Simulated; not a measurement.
## Harmonic thermodynamics of zinc blende ZnSe

Per mole of formula units at the relaxed static volume; finite displacements on a 6×6×6 mesh, PBEsol density-functional theory (plane waves, PAW), k mesh 6×6×6; sums on an interpolated 12×12×12 mesh. Dynamical quadrupoles are not included in the interpolation of the phonons between the solved wave vectors. Zero-point energy 5.52 kJ/mol.

```tsv
T (K)	F_vib (kJ/mol)	S (J/mol/K)	C_V (J/mol/K)
100	4.46	26.8	33.1
150	2.73	41.9	40.8
200	0.32	54.1	44.4
250	…	…	…
300	-6.08	72.8	47.3
400	-14.08	86.6	48.4
600	-33.51	106.4	49.2
800	-56.27	120.6	49.5
1000	-81.54	131.7	49.6
```

### Question
What belongs in the gaps?

### Answer

- 250, F_vib (kJ/mol): -2.65
- 250, S (J/mol/K): 64.3
- 250, C_V (J/mol/K): 46.2

No phase change or melting is allowed for: the numbers belong to this structure as given.

The PAW data sets were generated under PBE and serve the other functionals too.

The program is a quantum-chemistry and plane-wave code.
